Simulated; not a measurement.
## C54 TiSi2 (1 0 0) on germanium (0 0 1) (film strained to the substrate, faces as cut)

A periodic stack without vacuum, C54 TiSi2 (1 0 0) on germanium (0 0 1) (film strained to the substrate, faces as cut): substrate slab Ge24, film Si16Ti8 (its plane is indexed with a as the shortest axis of orthorhombic C54 TiSi2; where b is the shortest axis, as is common, it is (0 1 0)), surface cells [[0, -1], [2, 1]] and [[-1, -1], [1, 0]], film strained by -4.8 and -1.5 %, faces Ge/Ge and SiTi/SiTi as cut (like faces can put a slab off its formula).

The start was prepared with a machine-learned potential, and the result is one local minimum, with the in-plane cell held and forces under 0.04 eV/Å; the film can end far from its bulk form.

Calculation: PBE (plane waves to 420 eV, PAW). Spin–orbit coupling is left out; the runs are not spin-polarised; PBE gaps are too small against experiment. Its k-point mesh 5×5×1, Fermi–Dirac width 0.05 eV.

- interface area = 33.2 Å²
- period = 28.53 Å
- gaps between the outermost planes at the two interfaces = 2.04 and 2.03 Å
- Ge–Si contacts across the interfaces within 1.22 times the sum of covalent radii = 6, mean 2.62 Å
- Ge–Ti contacts across the interfaces within 1.22 times the sum of covalent radii = 2, mean 2.66 Å

```yaml
crystal:
  lattice:
    - [5.75996, -0.00004, 0.02420]
    - [-0.00003, 5.75997, 0.02131]
    - [1.32167, 1.30753, 28.53852]
  atoms:
    - { symbol: Ge, position: [0.01400, 0.05165, 0.08228] }
    - { symbol: Ge, position: [0.51912, 0.56008, 0.08591] }
    - { symbol: Ge, position: [0.37550, 0.23012, 0.04094] }
    - { symbol: Ge, position: [0.69510, 0.89111, 0.03507] }
    - { symbol: Ge, position: [0.49247, 0.03356, 0.18249] }
    - { symbol: Ge, position: [0.99409, 0.52699, 0.18931] }
    - { symbol: Ge, position: [0.77094, 0.30371, 0.13511] }
    - { symbol: Ge, position: [0.23956, 0.78333, 0.13559] }
    - { symbol: Ge, position: [0.96556, 0.00393, 0.28664] }
    - { symbol: Ge, position: [0.47078, 0.50811, 0.28725] }
    - { symbol: Ge, position: [0.23756, 0.26350, 0.23721] }
    - { symbol: Ge, position: [0.72437, 0.77300, 0.23559] }
    - { symbol: Ge, position: [0.43651, 0.98549, 0.38783] }
    - { symbol: Ge, position: [0.95026, 0.47553, 0.38821] }
    - { symbol: Ge, position: [0.70723, 0.24434, 0.33770] }
    - { symbol: Ge, position: [0.20340, 0.74275, 0.33725] }
    - { symbol: Ge, position: [0.90128, 0.94576, 0.48877] }
    - { symbol: Ge, position: [0.43313, 0.46623, 0.48939] }
    - { symbol: Ge, position: [0.17975, 0.21777, 0.44199] }
    - { symbol: Ge, position: [0.68071, 0.71760, 0.43503] }
    - { symbol: Ge, position: [0.30620, 0.00235, 0.58923] }
    - { symbol: Ge, position: [0.98978, 0.34386, 0.58365] }
    - { symbol: Ge, position: [0.64882, 0.18702, 0.54213] }
    - { symbol: Ge, position: [0.15403, 0.69612, 0.53851] }
    - { symbol: Si, position: [0.42479, 0.28956, 0.70363] }
    - { symbol: Si, position: [0.07153, 0.63192, 0.70400] }
    - { symbol: Si, position: [0.57534, 0.61272, 0.74860] }
    - { symbol: Si, position: [0.89885, 0.28619, 0.74847] }
    - { symbol: Si, position: [0.89262, 0.77350, 0.79070] }
    - { symbol: Si, position: [0.56177, 0.10284, 0.79081] }
    - { symbol: Si, position: [0.08622, 0.17048, 0.66564] }
    - { symbol: Si, position: [0.42069, 0.77659, 0.66427] }
    - { symbol: Si, position: [0.36701, 0.25474, 0.87610] }
    - { symbol: Si, position: [0.04354, 0.58144, 0.87588] }
    - { symbol: Si, position: [0.51658, 0.57917, 0.92053] }
    - { symbol: Si, position: [0.87005, 0.23656, 0.92091] }
    - { symbol: Si, position: [0.84707, 0.70177, 0.96008] }
    - { symbol: Si, position: [0.51304, 0.09738, 0.95897] }
    - { symbol: Si, position: [0.05086, 0.09266, 0.83377] }
    - { symbol: Si, position: [0.38178, 0.76297, 0.83386] }
    - { symbol: Ti, position: [0.74709, 0.96016, 0.70630] }
    - { symbol: Ti, position: [0.23720, 0.94934, 0.74753] }
    - { symbol: Ti, position: [0.22723, 0.43888, 0.78992] }
    - { symbol: Ti, position: [0.75767, 0.47319, 0.66068] }
    - { symbol: Ti, position: [0.70486, 0.91761, 0.87701] }
    - { symbol: Ti, position: [0.19365, 0.90834, 0.91827] }
    - { symbol: Ti, position: [0.18223, 0.39777, 0.96392] }
    - { symbol: Ti, position: [0.71578, 0.42792, 0.83460] }
```
